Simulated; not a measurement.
## PtS2 under a change: isotropic strain +2.88 %

Consider PtS2 in the CdI2 type structure (space group P-3m1, No. 164; a = 3.559 Å, c = 4.385 Å; layered).

Perturbation: the cell is scaled by 1.0288 in all directions; the atoms relax in the strained cell.

Level of theory: PBEsol-D3(BJ), PAW, 420 eV (without spin-orbit coupling). Γ-centred 15×15×11 mesh, Fermi–Dirac width 0.05 eV.

```tsv
quantity	base	changed	shift
volume per atom	16.04 Å³	17.46 Å³	+1.426 Å³
space group	P-3m1 (No. 164)	P-3m1 (No. 164)	–
shortest interatomic distance	237.4 pm	240.6 pm	+3.2 pm
energy relative to the base (free energy F)	0 meV/atom	+36 meV/atom	+36 meV/atom
pressure (mean of the normal stresses, compression positive)	0.0 GPa	-7.4 GPa	-7.4 GPa
band gap	zero	zero	–
largest internal atomic displacement	–	0.075 Å	–
```

Cost of the whole job for the changed cell (relaxation, final SCF and bands): roughly 50 core-seconds.

Spin-orbit coupling, missing from the scalar runs, can matter with Pt. No phonon test of stability was made. All final runs are without spin polarisation. This level binds the layers far too strongly: the relaxed c axis is much shorter than in real PtS2, a layered semiconductor. The zero gap and the response to strain belong to this collapsed cell, not to the real material.
